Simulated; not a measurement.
## YN (model structure, started from the alpha GeTe type, Fm-3m, No. 225, 2 atoms in the cell)

Calculation: HSE06 (PAW).

Run with plane-wave cutoff 500 eV, 10×10×10 k mesh, Fermi–Dirac smearing 0.05 eV, scalar-relativistic PAW data made under PBE.

Cell (relaxed with r²SCAN):

```
YN
1.0
    1.73083     0.99929     2.82656
   -1.73083     0.99929     2.82656
    0.00000    -1.99859     2.82656
Y N
1 1
Cartesian
  0.00000   0.00000   6.35986
  0.00000   0.00000   2.11983
```

band gap: 1.10 eV (on the SCF k mesh)

Note: exact exchange on metals is sensitive to the k mesh and can open a false gap; cell and atoms aren't relaxed at this level (pressure -1.4 GPa).

Spin–orbit coupling is not included.

Computed values are for the static lattice.

A model structure was made by putting elements into a prototype or built by hand; here it ended with the formula and space group of a phase in our tables.
